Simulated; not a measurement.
## Rock-salt LaN

Level of theory: r²SCAN+rVV10 (PAW).

Run with plane-wave cutoff 560 eV, 12×12×12 k mesh, Fermi–Dirac smearing 0.01 eV, scalar-relativistic PAW data made under PBE.

Cell (relaxed at this level):

```
CELL_PARAMETERS angstrom
      0.00000     2.64481     2.64481
      2.64481     0.00000     2.64481
      2.64481     2.64481     0.00000
ATOMIC_POSITIONS crystal
  La 0.00000 0.00000 0.00000
  N  0.50000 0.50000 0.50000
```

```yaml
bulk_modulus: 133 GPa
band_gap: 0.13 eV
direct gap at Γ: 3.54 eV
pressure derivative B′ of the bulk modulus: 3.7
```

Spin–orbit coupling is not included; it can close the smallest gap of 0.13 eV.

Computed values are for the static lattice.
